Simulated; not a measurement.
Partial pair distribution functions of a relaxed model of amorphous germanium selenide (Ge₅₄Se₁₀₈), broadened by 0.06 Å; density 4.32 g/cm³. Calculation: PBE, scalar-relativistic without spin-orbit coupling, PAW (unnamed code default set, large-core Se) (plane waves to 420 eV).

The cell was made by melting and quenching with the CHGNet potential and then relaxed with DFT. The hot cell started wider than the set density and was brought back towards it in steps. It is the lowest in DFT energy of 8 quenches. It is a model cell: composition and starting density were chosen by hand, and all elements were melted together. No dispersion term was used. Its density started from a set value of 4.32 and ended at 4.32 g/cm³. Cooling (nominally 43 K/ps over its main leg) ran many orders faster than in experiment, which tends to leave more defects and strain. Values belong to this one cell and scatter from quench to quench. The volume was held where the preparation left it and the shape relaxed, at a PBE pressure of 1.2 GPa. Stress components on the final sampling reach 1.2 GPa.

| r (Å) | g Ge-Se | g Se-Se | g Ge-Ge |
|---|---|---|---|
| 2.10 | 0.00 | 0.00 | 0.00 |
| 2.20 | 0.16 | 0.03 | 0.00 |
| 2.30 | 3.38 | 0.34 | 0.00 |
| 2.40 | 10.19 | 0.68 | 0.04 |
| 2.50 | 5.68 | 0.21 | 0.26 |
| 2.60 | 1.66 | 0.06 | 0.11 |
| 2.70 | 0.66 | 0.11 | 0.00 |
| 2.80 | 0.44 | 0.09 | 0.00 |
| 2.90 | 0.16 | 0.12 | 0.08 |
| 3.00 | 0.27 | 0.25 | 0.80 |
| 3.10 | 0.27 | 0.38 | 1.32 |
| 3.20 | 0.43 | 0.63 | 1.10 |
| 3.30 | 0.33 | 0.56 | 0.64 |
| 3.40 | 0.32 | 1.19 | 1.51 |
| 3.50 | 0.53 | 1.72 | 2.20 |
| 3.60 | 0.59 | 1.79 | 1.76 |
| 3.70 | 0.77 | 2.03 | 1.97 |
| 3.80 | 0.88 | 2.30 | 1.80 |
| 3.90 | 0.77 | 2.75 | 1.47 |
| 4.00 | 0.72 | 2.91 | 1.13 |
| 4.10 | 0.70 | 2.43 | 1.15 |
| 4.20 | 0.91 | 1.47 | 0.67 |
| 4.30 | 0.79 | 1.21 | 0.40 |
| 4.40 | 0.79 | 0.82 | 0.31 |
| 4.50 | 0.88 | 0.64 | 0.40 |
| 4.60 | 1.00 | 0.58 | 0.51 |
| 4.70 | 1.01 | 0.52 | 0.67 |
| 4.80 | 0.98 | 0.48 | 0.63 |
| 4.90 | 0.96 | 0.50 | 0.92 |
| 5.00 | 1.08 | 0.66 | 0.99 |
| 5.10 | 1.08 | 0.73 | 0.70 |
| 5.20 | 0.96 | 0.66 | 0.69 |
| 5.30 | 1.19 | 0.60 | 0.47 |
| 5.40 | 1.27 | 0.54 | 0.63 |
| 5.50 | 1.23 | 0.68 | 0.85 |
| 5.60 | 1.20 | 0.91 | 0.87 |
| 5.70 | 1.36 | 0.80 | 0.83 |
| 5.80 | 1.35 | 0.86 | 0.88 |
| 5.90 | 1.28 | 0.93 | 1.09 |
| 6.00 | 1.06 | 0.95 | 0.97 |

Within 2.88 Å each Ge has 3.78 Se neighbours on average.
